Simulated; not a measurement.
**V2O3: response to strain**

Take V2O3 in the corundum structure (space group R-3c, No. 167; a = 4.7752 Å, c = 14.2339 Å (hexagonal axes); ferromagnetic) as the base. Axes: x lies along a and z along c of the hexagonal cell.

Strains are applied to the cell and any free atomic positions relax; under biaxial strain the out-of-plane vector relaxes too.

The values are results of PBEsol (plane waves to 420 eV, PAW, no SOC), earlier PAW set, not measurements.

Candidates:
(a) uniaxial strain ε_zz = −4.10 %
(b) biaxial strain +0.87 %, plane normal [001], relaxed out of plane
(c) biaxial strain −2.65 %, plane normal [001], relaxed out of plane
(d) biaxial strain +1.56 %, plane normal [001], relaxed out of plane

Notes on the quantities. energy relative to the base: free energy F.

Problem. Order them by energy relative to the base, highest first.

Solution. (a) uniaxial strain ε_zz = −4.10 % (+22 meV/atom), (c) biaxial strain −2.65 %, plane normal [001], relaxed out of plane (+14 meV/atom), (d) biaxial strain +1.56 %, plane normal [001], relaxed out of plane (+4.4 meV/atom), (b) biaxial strain +0.87 %, plane normal [001], relaxed out of plane (+1.4 meV/atom)

The magnetic state is the one reached from the starting moments; the real material's order can differ, and small cells can't hold many antiferromagnetic ones. Without a gap, meshes like the base's 12×12×12 leave anisotropic stresses uncertain by several tenths of a GPa, and small strain energies with them. Whether these cells are dynamically stable was not tested. No Hubbard U is applied, and correlation can decide whether such a compound is a metal. The base started in C2/c and relaxed to R-3c at this level.

The program is a first-principles code.
